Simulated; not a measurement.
The parent structure is MgSe in the rock salt structure (space group Fm-3m, No. 225).

```yaml
crystal:
  lattice:
    - [0.00000, 2.72478, 2.72478]
    - [2.72478, 0.00000, 2.72478]
    - [2.72478, 2.72478, 0.00000]
  atoms:
    - { symbol: Mg, position: [0.00000, 0.00000, 0.00000] }
    - { symbol: Se, position: [0.50000, 0.50000, 0.50000] }
```

Cartesian axes are those of the cell as printed.

Level of theory: PBEsol, PAW, 420 eV (no SOC).

Strains are applied to the cell and any free atomic positions relax.

One change was made to it. Results:

| quantity | base | after |
|---|---|---|
| valence-band top at Γ (three highest levels, from the VBM) | 0.00, 0.00, 0.00 eV | 0.00, -0.05, -0.05 eV |
| smallest direct gap | 2.50 eV | 2.41 eV |

### Question
Which change produced these results?
A. uniaxial strain ε_zz = +1.00 %
B. uniaxial strain ε_zz = −1.00 %
C. uniaxial strain ε_zz = +3.00 %
D. uniaxial strain ε_zz = −1.50 %

### Answer
A, uniaxial strain ε_zz = +1.00 %. For comparison, the valence-band top at Γ in the other runs: uniaxial strain ε_zz = +3.00 % gives 0.00, -0.14, -0.14 eV; uniaxial strain ε_zz = −1.50 % gives 0.00, 0.00, -0.08 eV; uniaxial strain ε_zz = −1.00 % gives 0.00, 0.00, -0.05 eV.

No phonon test of stability was made.
